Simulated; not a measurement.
BeSO4 (I-4, No. 82) was calculated with r²SCAN (plane waves, PAW).

Numerical settings: plane-wave cutoff 500 eV, 12×12×12 k mesh, Fermi–Dirac smearing 0.05 eV, scalar-relativistic PAW data made under PBE.

Computed at the level's own relaxed cell.

Problem. What does this level give for the equilibrium volume per atom, lattice parameter a, c axis length and band gap?

Solution. 
equilibrium volume per atom: 11.63 Å³/atom
lattice parameter a: 4.493 Å
c axis length: 6.915 Å
band gap: 7.89 eV (on the SCF k mesh)

Static lattice: no zero-point or thermal effects.

Computing time: very roughly 4 core-minutes.

The program is an electronic-structure code.
